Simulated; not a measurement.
Start of a relaxation of (Hf,Ce)O2 alloy cell CeHf3O8 (polar orthorhombic (Pca2_1) start), prepared with a machine-learned potential:

```yaml
crystal:
  lattice:
    - [5.36469, 0.00000, -0.03058]
    - [0.00000, 10.32099, 0.00000]
    - [-0.02950, 0.00000, 5.19381]
  atoms:
    - { symbol: Hf, position: [0.53532, 0.36146, 0.25570] }
    - { symbol: Hf, position: [0.53168, 0.86993, 0.27247] }
    - { symbol: Hf, position: [0.96325, 0.36429, 0.75649] }
    - { symbol: Ce, position: [0.98752, 0.87745, 0.77882] }
    - { symbol: Hf, position: [0.46325, 0.13571, 0.75649] }
    - { symbol: Ce, position: [0.48752, 0.62255, 0.77882] }
    - { symbol: Hf, position: [0.03531, 0.13854, 0.25570] }
    - { symbol: Hf, position: [0.03168, 0.63007, 0.27247] }
    - { symbol: O, position: [0.84342, 0.47660, 0.08359] }
    - { symbol: O, position: [0.84341, 0.97964, 0.13998] }
    - { symbol: O, position: [0.64599, 0.45589, 0.58991] }
    - { symbol: O, position: [0.62337, 0.97304, 0.61054] }
    - { symbol: O, position: [0.14599, 0.04411, 0.58991] }
    - { symbol: O, position: [0.12337, 0.52696, 0.61054] }
    - { symbol: O, position: [0.34342, 0.02340, 0.08359] }
    - { symbol: O, position: [0.34341, 0.52036, 0.13998] }
    - { symbol: O, position: [0.28148, 0.26779, 0.49789] }
    - { symbol: O, position: [0.27800, 0.76654, 0.51352] }
    - { symbol: O, position: [0.22445, 0.26406, 0.99771] }
    - { symbol: O, position: [0.24213, 0.75986, 0.03938] }
    - { symbol: O, position: [0.72445, 0.23594, 0.99771] }
    - { symbol: O, position: [0.74213, 0.74014, 0.03938] }
    - { symbol: O, position: [0.78148, 0.23221, 0.49789] }
    - { symbol: O, position: [0.77800, 0.73346, 0.51352] }
```

Computed with PBE (plane waves to 420 eV, PAW). Spin–orbit coupling is left out; the runs are not spin-polarised; cerium has no Hubbard term. Its k-point mesh 4×2×4, Fermi–Dirac width 0.01 eV.

Held fixed: nothing of the cell; free forces relaxed under 0.03 eV/Å.

Q: What does it relax into, and how much energy is released?

A: The energy falls by 0.060 eV, and the end has space group Pc, which the start had and the run cannot lower.

```yaml
crystal:
  lattice:
    - [5.35839, 0.00000, -0.05739]
    - [0.00000, 10.37405, 0.00000]
    - [-0.05530, 0.00000, 5.21508]
  atoms:
    - { symbol: Hf, position: [0.53451, 0.36138, 0.25246] }
    - { symbol: Hf, position: [0.53347, 0.86758, 0.27432] }
    - { symbol: Hf, position: [0.96603, 0.36504, 0.75499] }
    - { symbol: Ce, position: [0.99173, 0.87821, 0.78140] }
    - { symbol: Hf, position: [0.46603, 0.13496, 0.75499] }
    - { symbol: Ce, position: [0.49173, 0.62179, 0.78140] }
    - { symbol: Hf, position: [0.03451, 0.13862, 0.25246] }
    - { symbol: Hf, position: [0.03347, 0.63242, 0.27432] }
    - { symbol: O, position: [0.83767, 0.47694, 0.08211] }
    - { symbol: O, position: [0.83765, 0.98066, 0.13816] }
    - { symbol: O, position: [0.64531, 0.45536, 0.58775] }
    - { symbol: O, position: [0.62295, 0.97290, 0.61225] }
    - { symbol: O, position: [0.14531, 0.04464, 0.58775] }
    - { symbol: O, position: [0.12295, 0.52710, 0.61225] }
    - { symbol: O, position: [0.33767, 0.02306, 0.08211] }
    - { symbol: O, position: [0.33765, 0.51934, 0.13816] }
    - { symbol: O, position: [0.27815, 0.26981, 0.50050] }
    - { symbol: O, position: [0.27713, 0.76588, 0.51348] }
    - { symbol: O, position: [0.22800, 0.26529, 0.00002] }
    - { symbol: O, position: [0.24740, 0.75948, 0.03856] }
    - { symbol: O, position: [0.72800, 0.23471, 0.00002] }
    - { symbol: O, position: [0.74740, 0.74052, 0.03856] }
    - { symbol: O, position: [0.77815, 0.23019, 0.50050] }
    - { symbol: O, position: [0.77713, 0.73412, 0.51348] }
```
